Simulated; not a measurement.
Functionals compared on a constructed model of the (111) surface of fcc Ir, a pseudomorphic layer of Ge in the host's stacking (bottom of the slab: a bare face, its two planes held), in the program (plane waves, PAW). The structure was relaxed with PBE; the other rows are single points on it. Cutoff 420 eV (500 eV for r2SCAN).

Model: 7-atom slab, 13.4 Å thick at the start with caps and adatoms (thin: gaps and levels are the slab's own), 16x16x1 mesh, Fermi-Dirac 0.1 eV, dipole correction, 2 atoms held, the rest relaxed; held to the start's symmetry, so lower structures may exist; no spin, no spin-orbit, no U. In PBE it lies 0.02 eV a 1x1 cell over the lowest computed structure of the same composition (a pseudomorphic layer of Ge in the other hollow). These notes are the PBE run's.

```csv
functional,work function of the top face (eV),rough cost of the single point
PBE,4.38,–
RPBE,4.28,very roughly 17 core-seconds
r2SCAN,4.53,about 40 core-seconds (a rough figure)
```

The program is a quantum-chemistry and plane-wave code.
